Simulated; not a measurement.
Base system: BeTe in the zinc blende structure (space group F-43m, No. 216).

```
BeTe
1.0
    0.00000     2.80217     2.80217
    2.80217     0.00000     2.80217
    2.80217     2.80217     0.00000
Be Te
1 1
Direct
  0.00000   0.00000   0.00000
  0.25000   0.25000   0.25000
```

Method: PBEsol (PAW; 420 eV plane waves; without spin-orbit coupling).

For the base:

```
Item                   Result
-------------------  --------
Band gap              1.84 eV
Pressure             0.01 GPa
Smallest direct gap   3.61 eV
```

It is then changed as follows: an isotropic linear strain of −1.00 %; the atoms relax in the strained cell.

Q: Estimate the effect on the band gap.

A: The band gap shrinks by 0.08 eV (1.84 eV → 1.76 eV).

Q: How does this affect the pressure?

A: The pressure rises by 1.93 GPa to 1.94 GPa.

Q: What happens to the energy relative to the base?

A: The energy increases by 3.9 meV/atom.

Q: Estimate the effect on the smallest direct gap.

A: The smallest direct gap decreases by 0.03 eV (3.61 eV → 3.58 eV).

Spin-orbit coupling, missing from the scalar runs, can matter with Te. Whether these cells are dynamically stable was not tested.
